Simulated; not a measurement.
Here is the system:

End structure of a Ta slab with (100) faces (13 atoms a cell, 13 planes), at the in-plane lattice given:

```xyz
13
Lattice="3.3100 0.0000 0.0000 0.0000 3.3100 0.0000 0.0000 0.0000 37.0000" Properties=species:S:1:pos:R:3 pbc="T T T"
Ta     0.0000     0.0000     8.1185
Ta     1.6550     1.6550     9.5765
Ta     0.0000     0.0000    11.2376
Ta     1.6550     1.6550    12.9505
Ta     0.0000     0.0000    14.5946
Ta     1.6550     1.6550    16.2617
Ta     0.0000     0.0000    17.9299
Ta     1.6550     1.6550    19.5981
Ta     0.0000     0.0000    21.2653
Ta     1.6550     1.6550    22.9095
Ta     0.0000     0.0000    24.6225
Ta     1.6550     1.6550    26.2837
Ta     0.0000     0.0000    27.7417
```

Model: 13-atom slab, 9x9x1 mesh, Fermi-Dirac 0.1 eV, dipole correction, all atoms relaxed; symmetry of the start imposed; no spin, no spin-orbit, no U.

Task: Estimate the work function of the top face that PBE returns for this input.

Result: 3.81 eV
